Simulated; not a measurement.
```
CELL_PARAMETERS angstrom
      7.99328     0.00585     0.00677
      0.00587     8.04987     0.01737
      0.00680     0.01739     8.05685
ATOMIC_POSITIONS crystal
  K  0.00272 0.00341 0.00411
  K  0.00278 0.00357 0.50388
  K  0.00269 0.50366 0.00395
  K  0.00272 0.50349 0.50405
  Na 0.50732 0.01749 0.01982
  Na 0.50714 0.01841 0.51932
  Na 0.50742 0.51809 0.01915
  Na 0.50738 0.51727 0.52000
  Nb 0.25828 0.26139 0.26168
  Nb 0.25812 0.26128 0.76190
  Nb 0.25829 0.76122 0.26188
  Nb 0.25831 0.76134 0.76175
  Ta 0.75249 0.25596 0.25675
  Ta 0.75250 0.25591 0.75680
  Ta 0.75248 0.75593 0.25682
  Ta 0.75250 0.75597 0.75676
  O  0.25273 0.24342 0.99466
  O  0.25249 0.24593 0.49460
  O  0.25196 0.74598 0.99463
  O  0.25321 0.74345 0.49467
  O  0.74145 0.24646 0.99671
  O  0.74164 0.24643 0.49670
  O  0.74210 0.74645 0.99672
  O  0.74097 0.74648 0.49673
  O  0.25203 0.99461 0.24589
  O  0.25360 0.99462 0.74331
  O  0.25290 0.49466 0.24337
  O  0.25138 0.49460 0.74587
  O  0.74193 0.99662 0.24650
  O  0.74052 0.99661 0.74652
  O  0.74113 0.49663 0.24656
  O  0.74256 0.49659 0.74649
  O  0.99636 0.24688 0.24666
  O  0.99638 0.24571 0.74681
  O  0.99634 0.74625 0.24721
  O  0.99635 0.74733 0.74634
  O  0.49764 0.24194 0.24250
  O  0.49764 0.24379 0.74208
  O  0.49763 0.74305 0.24154
  O  0.49764 0.74107 0.74318
```

Calculation: PBE (plane waves to 420 eV, PAW). Spin–orbit coupling is left out; the runs are not spin-polarised; PBE gaps are too small against experiment. Its k-point mesh 3×3×3, Fermi–Dirac width 0.01 eV.

Problem. Give the composition and order of this alloy cell, and its volume, bond lengths and gap.

Solution. A 40-atom cell of (K,Na)(Nb,Ta)O3 started in the perovskite structure, site fractions K 0.500, Na 0.500, Nb 0.500, Ta 0.500, short-range order +0.33 among the nearest mixed sites of the first mixed sublattice (0 is random, a negative value favours unlike neighbours), space group P1 at the end.
* **volume per atom**: 12.96 Å³
* **K–O bonds (within 1.22 times the sum of covalent radii)**: 2.862 Å on average, from 2.769 to 2.953 (48)
* **Nb–O bonds (within 1.22 times the sum of covalent radii)**: 2.017 Å on average, from 1.880 to 2.158 (24)
* **O–Ta bonds (within 1.22 times the sum of covalent radii)**: 2.011 Å on average, from 1.936 to 2.099 (24)
* **Na–O bonds (within 1.22 times the sum of covalent radii)**: 2.656 Å on average, from 2.552 to 2.750 (20)
* **PBE gap over the mesh and listed points off it**: 2.32 eV
